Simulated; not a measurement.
ZnSe under load (space group F-43m), PBE with spin-orbit coupling, rigid bands. Condition of this run: hydrostatic pressure of 4.8 GPa (compression positive) (the target of the relaxation). Band gap 1.50 eV, N_c = 9.82e17 cm⁻³ and N_v = 2.28e19 cm⁻³ at 300 K, conductivity masses of 0.120 mₑ (electrons) and 0.612 mₑ (holes). Take k_BT = 0.02585 eV.

Find the intrinsic carrier density and the intrinsic Fermi level.

n_i = √(N_c N_v) exp(−E_g/2k_BT) = 4.73e18 × exp(−29.01) = 1.2e6 cm⁻³. The level lies (k_BT/2) ln(N_v/N_c) = 41 meV from mid-gap (positive towards the conduction band). Each 0.1 eV added to the gap lowers n_i by a factor of 6.9.

What thermal injection velocity √(2k_BT/πm) limits a ballistic channel?

1.55e7 cm/s for electrons and 6.88e6 cm/s for holes, a ratio of √(m_h/m_e) = 2.26, for dilute carriers.

A film of it is 3 nm thick. Estimate the confinement energies in an infinite well.

ħ²π²/(2m t²) = 0.376 eV·nm²/(m/mₑ × t²) gives 348 meV for electrons and 68.3 meV for holes, so the gap would widen to about 1.92 eV. Finite barriers and nonparabolic bands lower this, and with several valleys or bands the heaviest mass along the normal sets the lowest level, not this average.

Rigid bands with the computed gap; masses take one relaxation time for all states. Geometry: cell and atoms relaxed with PBEsol.
